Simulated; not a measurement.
Response to strain in ZnCu2GeS4

Consider ZnCu2GeS4 (space group I-4, No. 82; a = 5.267 Å, c = 10.485 Å). Axes: x, y, z lie along a, b, c of the conventional cell.

Strains are applied to the cell and any free atomic positions relax; under biaxial strain the out-of-plane vector relaxes too.

Level of theory: PBEsol, spin-orbit coupling left out.

Notes on the quantities. pressure: mean of the normal stresses, compression positive; energy relative to the base: free energy F.

```csv
change,pressure,energy relative to the base,band gap
base,0.00 GPa,0 meV/atom,0.60 eV
"biaxial strain −2.12 %, plane normal [001], relaxed out of plane",1.51 GPa,+5.4 meV/atom,0.68 eV
isotropic strain +1.43 %,-3.30 GPa,+8.5 meV/atom,…
isotropic strain +5.57 %,…,+110 meV/atom,…
uniaxial strain ε_yy = +0.81 %,-0.68 GPa,…,0.57 eV
tensor shear ε_yz = +0.49 %,0.00 GPa,+0.3 meV/atom,0.60 eV
```

### Question
Complete the table.

### Answer

- isotropic strain +1.43 %, band gap: 0.43 eV
- isotropic strain +5.57 %, pressure: -9.4 GPa
- isotropic strain +5.57 %, band gap: zero
- uniaxial strain ε_yy = +0.81 %, energy relative to the base: +0.4 meV/atom

Stability against distortions was not tested. The final runs are not spin-polarised. The zero or small gap of ZnCu2GeS4 under isotropic strain +5.57 % can change with the level of theory.
